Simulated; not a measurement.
Output of an unnamed-code run (abridged):

```
WARN basis.ecutwfc = 420 eV, the default
Pseudopotentials: kind: paw
Pseudopotential: Ca, paw, valence charge 10
Pseudopotential: Bi, paw, valence charge 15
Crystal: 4 atoms, lattice volume = 114.699 Å³
Basis set: ecut = 420 eV, 2205 PW (Γ), exchange–correlation on 72×72×72 points (8 copies of the dense FFT grid, shifted against one another)
Bands: 33, of which v1, the nominal top of the filled ones, is band 28 counted from 1 (27 counted from 0)
Symmetry: 48 space group operations
Space group: Pm-3m (ITA 221), of the structure as read, at distance tolerance 4.9e-5 Å
k-points: 35 of 729
PAW frozen core: Ca, regenerated for the run's functional, and the local potential with it
PAW frozen core: Bi, regenerated for the run's functional, and the local potential with it
Initial density: superposition of atomic densities (chi_scale 0.1, normalization cell, long waves kept (reshape's long-wave potential 0.00 eV rms))
Initial wavefunctions: pseudopotential atomic-orbital guess
Eigensolver: davidson
Functional: x = pbesol(κ = 0.804, μ = 0.12345679012345678), c = pbesol(β = 0.046)
SCF iter   1: F=—  HF=-38531.172910 eV  |F-HF|=—  |Δ(HF+E_count)|=         —  Δρ=5.35e-2  dr2=1.05e1  ethr=3.10e-3  ⟨swp⟩=8.2  Hψ=5543  notcnv=0
all-band conjugate gradients solve this SCF's bands
preconditioner: auto → Kerker (q_TF=auto, 2.414 Å⁻¹)
SCF iter   2: F=—  HF=-38529.286151 eV  |F-HF|=—  |Δ(HF+E_count)|=    1.89e0  Δρ=1.70e-2  dr2=1.27e0  ethr=3.10e-3  ⟨swp⟩=3.3  Hψ=2704  notcnv=0  defer=1
SCF iter   3: F=—  HF=-38528.993190 eV  |F-HF|=—  |Δ(HF+E_count)|=   2.93e-1  Δρ=7.84e-3  dr2=2.84e-1  ethr=2.31e-3  ⟨swp⟩=3.1  Hψ=1789  notcnv=0
SCF iter   4: F=—  HF=-38528.903661 eV  |F-HF|=—  |Δ(HF+E_count)|=   8.95e-2  Δρ=1.45e-3  dr2=5.50e-3  ethr=5.17e-4  ⟨swp⟩=3.4  Hψ=1957  notcnv=0
SCF iter   5: F=—  HF=-38528.903050 eV  |F-HF|=—  |Δ(HF+E_count)|=   6.12e-4  Δρ=5.33e-4  dr2=5.28e-4  ethr=9.99e-6  ⟨swp⟩=2.2  Hψ=2253  notcnv=0
SCF iter   6: F=—  HF=-38528.903001 eV  |F-HF|=—  |Δ(HF+E_count)|=   4.83e-5  Δρ=1.08e-4  dr2=2.08e-5  ethr=9.61e-7  ⟨swp⟩=3.0  Hψ=2223  notcnv=0
SCF iter   7: F=—  HF=-38528.902981 eV  |F-HF|=—  |Δ(HF+E_count)|=   2.04e-5  Δρ=2.44e-5  dr2=7.49e-7  ethr=3.77e-8  ⟨swp⟩=2.0  Hψ=2132  notcnv=0
SCF iter   8: F=-38528.902981 eV  HF=-38528.902981 eV  |F-HF|=3.48e-8  |Δ(HF+E_count)|=   2.11e-8  Δρ=4.51e-6  dr2=6.14e-8  ethr=1.82e-10  ⟨swp⟩=7.9  Hψ=5143  notcnv=0
SCF 1 converged in 8 iterations: F = -38528.902981 eV  dr2 = 6.14e-8
SCF converged after 8 iterations
Free energy (F): -38528.902981 eV
Harris-Foulkes:  -38528.902981 eV  (|F-HF|=3.48e-8)
Internal energy: -38528.839114 eV  (E = F + TS)
E sigma→0 (E₀):  -38528.871047 eV
Entropy (-TS):   -0.063867 eV (-15.967 meV/atom)
Fermi energy:    11.663509 eV
--- Per-component energies (eV) ---
  E_band       = -347.909405
  E_kinetic    = 1021.811894
  E_local      = -4261.577767  (includes V_loc(G=0)·N_el)
  E_nonlocal   = 1321.675311
  E_hartree    = 1542.075340
  E_xc         = -580.490940
  E_vxc        = -554.335357  (∫ρ·V_xc dr)
  E_paw        = -32372.079139  (= ΣΔE_a)
  E_vpaw       = -959.629547  (= ΣTr[D̂ρ^β])
  E_aug_tail   = 0.000617  (compensation charges beyond the density's cutoff)
  E_ewald      = -5200.642608
  E_core_change = 0.388177  (= ΣΔE_core)
  E_smearing   = -0.063867  (= −TS)
  E_closure    = 0.000000  (closes the sum)
  Σ components = -38528.902981   (vs F -38528.902981, Δ=0.00e0)
--- Forces (eV/Å), atoms counted from 1 ---
  atom   1  Ca     0.00000000     0.00000000     0.00000000
   [... zero for the other atoms too ...]
  max |Σ_I F_I| component: 9.28e-29 eV/Å
--- Stress (GPa, compression-positive) ---
        1.935915       0.000000       0.000000
        0.000000       1.935915      -0.000000
        0.000000       0.000000       1.935915
  P = ⅓ Tr σ = 1.9359 GPa (19.359 kbar)
  The stress holds the Pulay correction. Without it, at fixed plane waves, as pw.x and ABINIT print it: P = 1.9256 GPa
--- Band table (eV; the first three rows and the last of 35) ---
  k-point 0: bands = ["-29.5707", "-11.1744", "-11.1744", "-11.1744", "-11.1666", "-11.0366", "-11.0366", "-10.9986", "-10.9986", "-10.9890", "-10.9890", "-10.9890", "-10.8962", "-10.8962", "-10.8962", "-10.8785", "-10.6891", "-10.6891", "-10.6891", [...]
  k-point 1: bands = ["-29.5706", "-11.1735", "-11.1671", "-11.1671", "-11.1636", "-11.0372", "-11.0322", "-11.0033", "-10.9984", "-10.9950", "-10.9950", "-10.9899", "-10.9050", "-10.9050", "-10.8962", "-10.8824", "-10.6871", "-10.6820", "-10.6820", [...]
  k-point 2: bands = ["-29.5705", "-11.1712", "-11.1555", "-11.1463", "-11.1463", "-11.0393", "-11.0202", "-11.0150", "-11.0091", "-11.0091", "-10.9979", "-10.9922", "-10.9292", "-10.9292", "-10.8962", "-10.8935", "-10.6824", "-10.6654", "-10.6654", [...]
  k-point 34: bands = ["-29.5700", "-11.1175", "-11.1118", "-11.1118", "-11.0793", "-11.0793", "-11.0739", "-11.0665", "-11.0138", "-11.0072", "-11.0072", "-10.9684", "-10.9684", "-10.9008", "-10.9008", "-10.8948", "-10.6941", "-10.6941", [...]
```

The structure:

```
CELL_PARAMETERS angstrom
      4.85870     0.00000     0.00000
      0.00000     4.85870     0.00000
      0.00000     0.00000     4.85870
ATOMIC_POSITIONS crystal
  Ca 0.50000 0.50000 0.50000
  Bi 0.50000 0.00000 0.00000
  Bi 0.00000 0.50000 0.00000
  Bi 0.00000 0.00000 0.50000
```

Problem. Reconstruct the input of this run.

Solution. Other spellings and defaults could give the same log, and not every line can be read from it. The input that was run (DFT, PBEsol, plane waves, PAW files made with PBE):

Unnamed-code input:
```yaml
crystal:
  lattice:
    - [4.858697, 0.000000, 0.000000]
    - [0.000000, 4.858697, 0.000000]
    - [0.000000, 0.000000, 4.858697]
  atoms:
    - { symbol: Ca, position: [0.500000, 0.500000, 0.500000] }
    - { symbol: Bi, position: [0.500000, 0.000000, 0.000000] }
    - { symbol: Bi, position: [0.000000, 0.500000, 0.000000] }
    - { symbol: Bi, position: [0.000000, 0.000000, 0.500000] }
kpoints:
  mp_grid: { grid: [9, 9, 9] }
hamiltonian:
  xc: pbesol
  pseudopotentials: { paw: { folder: ./paw }, kind: paw }
scf:
  occupations: { method: fermi_dirac, width: 0.1 }
output:
  forces: true
  eigenvalues: true
  stress: true
```

The starting cell comes from a database of computed structures (which also holds hypothetical and non-ambient phases and stackings), without a prior relaxation at this level. Its lattice was rescaled by a random factor within 2.5 % of one. Spin-orbit coupling is off. The unnamed code's pressure includes its estimate of the finite-basis (Pulay) stress.

The unnamed code is a program for electronic structure.
